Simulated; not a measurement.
Consider Rh in the fcc (Cu type) structure (space group Fm-3m, No. 225; relaxed with 0.1 eV smearing).

```
Rh
1.0
    0.00000     1.91600     1.91600
    1.91600     0.00000     1.91600
    1.91600     1.91600     0.00000
Rh
1
Direct
  0.00000   0.00000   0.00000
```

Cartesian axes are those of the cell as printed.

The values are results of PBE (PAW; 420 eV plane waves; spin-orbit coupling left out), not measurements.

Base values:

- Pressure = 0.0 GPa

Perturbation: tensile biaxial strain of 2.08 % in the plane normal to [111], as in epitaxy on a mismatched substrate; the out-of-plane cell vector and the atoms relax.

### Question
Estimate the effect on the energy relative to the base, pressure and ratio −ε⊥/ε∥.

### Answer
The energy goes up by 20 meV/atom; the pressure (mean of the normal stresses, compression positive) goes from zero to -6.8 GPa; the ratio −ε⊥/ε∥ comes out as 0.53.

No phonon test of stability was made. All final runs are without spin polarisation. Rh lies near a magnetic instability that expansion can trigger; it was not tested.
